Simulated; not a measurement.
# How far to go with the k-point mesh: TaS₂ (R3m, 3 atoms in the cell)

```yaml
crystal:
  lattice:
    - [1.66047, 0.95867, 6.29677]
    - [-1.66047, 0.95867, 6.29677]
    - [0.00000, -1.91735, 6.29677]
  atoms:
    - { symbol: Ta, position: [0.83590, 0.83590, 0.83590] }
    - { symbol: S, position: [0.41820, 0.41820, 0.41820] }
    - { symbol: S, position: [0.58156, 0.58156, 0.58156] }
```

Computed with LDA (PW92), default PAW files made with PBE (plane waves).

Base settings: basis.ecutwfc = 420 eV; kpoints.mp_grid.grid = 12 12 12; hamiltonian.xc = lda; hamiltonian.pseudopotentials = {kind: paw} (the program's default PAW files); scf.occupations.method = gaussian; scf.occupations.width = 0.1 eV.

Only quantities that move along the ladder and can be compared are tabulated.

The count of work is k-points × plane waves × bands × iterations; it is no time. 

The starting cell comes from a database of computed structures (which also holds hypothetical and non-ambient phases and stackings), without a prior relaxation at this level. Its lattice was rescaled by up to half a per cent. One atom was moved a little off its site on purpose. Spin polarisation is off; with an odd number of electrons in the cell that forces a metal, and a magnetic state may lie lower. In the base run, with a pressure of about -3 GPa the cell is away from its equilibrium volume at this level. In the base run, forces exceed 1 eV/Å. The program's pressure includes its estimate of the finite-basis (Pulay) stress.

```csv
kpoints.mp_grid.grid,free energy less the last step's (meV/atom),pressure (GPa),largest difference of a force vector from the last step's (eV/Å),count of work / last
2 2 2,282.62,-1.61,0.540,0.0016
3 3 3,-7.72,-3.44,0.231,0.0024
4 4 4,33.99,-3.00,0.085,0.0052
5 5 5,-10.38,-3.66,0.090,0.0045
6 6 6,2.66,-3.46,0.063,0.010
7 7 7,-1.31,-3.56,0.007,0.011
8 8 8,2.49,-3.46,0.021,0.018
9 9 9,-1.14,-3.53,0.007,0.024
10 10 10,1.08,-3.46,0.011,0.032
11 11 11,-0.48,-3.52,0.011,0.041
12 12 12,0.12,-3.49,0.006,0.053
13 13 13,-0.08,-3.50,0.001,0.064
15 15 15,-0.15,-3.51,0.002,0.096
17 17 17,0.00,-3.50,0.002,0.14
22 22 22,0.00,-3.50,0.001,0.29
28 28 28,0.00,-3.50,0.000,0.57
34 34 34,0.00,-3.50,0.000,1.0
```

Coarsest kpoints.mp_grid.grid that holds the free energy within 5 meV/atom of the last step, with all finer ones: 6 6 6, at 0.010 of the last step's count of work; the step before is off by 10 meV/atom.

Coarsest kpoints.mp_grid.grid that holds the forces within 0.01 eV/Å of the last step, with all finer ones: 12 12 12, at 0.053 of the last step's count of work; the step before is off by 0.011 eV/Å.

Coarsest kpoints.mp_grid.grid that holds the pressure within 0.2 GPa of the last step, with all finer ones: 5 5 5, at 0.0045 of the last step's count of work; the step before is off by 0.50 GPa.

Keys are those of the program.
